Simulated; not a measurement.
**Sb under a change: Sb → Cr**

The parent structure is Sb in the A7 type structure (space group R-3m, No. 166; a = 4.268 Å, c = 10.718 Å (hexagonal axes)).

Modification: every Sb is replaced by Cr; the structure is relaxed again.

Level of theory: DFT with PBEsol-D3(BJ), PAW potentials and a 420 eV plane-wave cutoff, scalar-relativistic without spin-orbit coupling. Γ-centred 22×22×22 mesh, Fermi–Dirac width 0.05 eV, for the changed cell.

```yaml
density: 7.71 g/cm³ (base 7.17 g/cm³)
space_group: R-3m (No. 166) (base R-3m (No. 166))
shortest_interatomic_distance: 2.395 Å (base 2.910 Å)
band_gap: zero (base zero)
```

Cost of the whole job for the changed cell (relaxation, final SCF and bands): roughly 8 core-minutes.

With Sb present, leaving out spin-orbit coupling can change the band edges. Stability against distortions was not tested. As relaxed here, Cr is a hypothetical phase, not in the database extracts checked. Starting moments died away, wholly or in part, for Sb → Cr; another magnetic solution may exist. The final runs are not spin-polarised. Cr left the A7 type on relaxing: the space group is still R-3m, but the primitive cell now holds one atom instead of two, so the layers of A7 are gone.
